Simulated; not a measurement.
Start of a relaxation of a free triangular strip chain of Ga atoms:

```yaml
crystal:
  lattice:
    - [13.50000, 0.00000, 0.00000]
    - [0.00000, 11.00000, 0.00000]
    - [0.00000, 0.00000, 2.80800]
  atoms:
    - { symbol: Ga, position: [0.41333, 0.50000, 0.00000] }
    - { symbol: Ga, position: [0.58667, 0.50000, 0.50000] }
```

Level of theory: PBE (plane waves to 420 eV, PAW). Mesh 1×1×108. No spin polarisation, so a magnetic state wasn't tested. Periodic along z alone, with about 11 Å of vacuum beside it. A hypothetical model. Fermi–Dirac width 0.02 eV. Atoms and the period are free.

**Question.** What does it relax into, and how much energy is released?

**Answer.** The free energy falls by 0.207 eV a period.

```yaml
crystal:
  lattice:
    - [13.50000, 0.00000, 0.00000]
    - [0.00000, 11.00000, 0.00000]
    - [0.00000, 0.00000, 2.48632]
  atoms:
    - { symbol: Ga, position: [0.40804, 0.50000, 0.00000] }
    - { symbol: Ga, position: [0.59196, 0.50000, 0.50000] }
```
